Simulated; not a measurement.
Terminations of the (100) surface of fcc Cu, measured from the surface 'clean 1x1'. Atoms come from or go to: Al: fcc Al, Au: fcc Au, Co: hcp Co, ferromagnetic, Cu: fcc Cu, Mg: hcp Mg, Re: hcp Re, Rh: fcc Rh, V: bcc V, Y: hcp Y. ΔE is the energy of forming the row's surface from that one (negative: more stable at these reservoirs); the vacuum level's shift is aligned on the shared bottom. No zero-point or thermal terms. These are constructed structures in small cells; real faces may alloy, dewet or reconstruct in larger ones, and not all known structures of the face are among them. Slabs of about 9 Å, not counting added layers, Fermi-Dirac smearing of 0.1 eV. Bottom of the slabs: a bare face, its two planes held. Relaxed from the named starts with such symmetry as they have, on meshes of like density; energies extrapolated to zero smearing; no spin-orbit coupling, no U. Spin-polarised runs, if any, are marked in brackets, and their order is one that fits the cell; the others ran without spin. A dash marks a value that is undefined for that row (no clear gap, or no work function of a gapped slab) or was not read reliably on its mesh.

Computed with PBE (plane waves to 420 eV, PAW).

```json
[
 {"surface": "one row in 2 of the top plane missing", "atoms added per 1x1": "-0.5 Cu", "ΔE per 1x1 (eV)": "?", "shift of the vacuum level (eV)": "-0.21", "work function (eV)": "4.32"},
 {"surface": "c(2x2) layer of Y, one a cell, on the site that continues the host's stacking", "atoms added per 1x1": "+0.5 Y", "ΔE per 1x1 (eV)": "?", "shift of the vacuum level (eV)": "-1.19", "work function (eV)": "3.34"},
 {"surface": "c(2x2) surface alloy, Au on one Cu site of the top plane", "atoms added per 1x1": "+0.5 Au, -0.5 Cu", "ΔE per 1x1 (eV)": "?", "shift of the vacuum level (eV)": "0.35", "work function (eV)": "4.86"},
 {"surface": "c(2x2) surface alloy, Al on one Cu site of the top plane", "atoms added per 1x1": "+0.5 Al, -0.5 Cu", "ΔE per 1x1 (eV)": "?", "shift of the vacuum level (eV)": "-0.10", "work function (eV)": "4.45"},
 {"surface": "a pseudomorphic layer of Co in the host's stacking [spin, 1.9 μB a cell]", "atoms added per 1x1": "+1 Co", "ΔE per 1x1 (eV)": "0.70", "shift of the vacuum level (eV)": "0.30", "work function (eV)": "4.82"},
 {"surface": "a pseudomorphic layer of Mg in the host's stacking", "atoms added per 1x1": "+1 Mg", "ΔE per 1x1 (eV)": "0.12", "shift of the vacuum level (eV)": "-0.51", "work function (eV)": "4.05"},
 {"surface": "a layer of Rh in place of the second plane", "atoms added per 1x1": "-1 Cu, +1 Rh", "ΔE per 1x1 (eV)": "0.30", "shift of the vacuum level (eV)": "0.16", "work function (eV)": "4.73"},
 {"surface": "a pseudomorphic layer of Re in the host's stacking", "atoms added per 1x1": "+1 Re", "ΔE per 1x1 (eV)": "1.23", "shift of the vacuum level (eV)": "0.91", "work function (eV)": "5.40"},
 {"surface": "a layer of Al in place of the third plane", "atoms added per 1x1": "+1 Al, -1 Cu", "ΔE per 1x1 (eV)": "-0.20", "shift of the vacuum level (eV)": "0.02", "work function (eV)": "4.49"},
 {"surface": "a pseudomorphic layer of V in the host's stacking [spin start, no net moment]", "atoms added per 1x1": "+1 V", "ΔE per 1x1 (eV)": "0.77", "shift of the vacuum level (eV)": "0.40", "work function (eV)": "4.91"}
]
```

Question: What belongs in the gaps?

Answer: 
- one row in 2 of the top plane missing, ΔE per 1x1 (eV): 0.13
- c(2x2) layer of Y, one a cell, on the site that continues the host's stacking, ΔE per 1x1 (eV): -0.10
- c(2x2) surface alloy, Au on one Cu site of the top plane, ΔE per 1x1 (eV): -0.21
- c(2x2) surface alloy, Al on one Cu site of the top plane, ΔE per 1x1 (eV): -0.37
